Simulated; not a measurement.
The reference is Ta in the bcc (W type) structure (space group Im-3m, No. 229; a = 3.306 Å; relaxed with 0.1 eV smearing). Axes: x, y, z lie along the cube axes.

The values are results of r2SCAN, no SOC, earlier PAW set, not measurements.

Base values:

The shortest interatomic distance is 2.863 Å.

It is then changed as follows: tensor shear ε_xy = −0.38 % (engineering shear γ = -0.0076); the atoms relax in the strained cell.

### Question
What happens to the shortest interatomic distance?

### Answer
The shortest interatomic distance shrinks by 0.007 Å to 2.856 Å.

### Question
Predict the new energy relative to the base.

### Answer
The energy is nearly the same.

### Question
Estimate the effect on the stress.

### Answer
The stress (xx, yy, zz, yz, xz, xy; compression positive) comes out as (0.0, 0.0, 0.0, 0.0, 0.0, 0.6) GPa.

No phonon test of stability was made. All final runs are without spin polarisation.
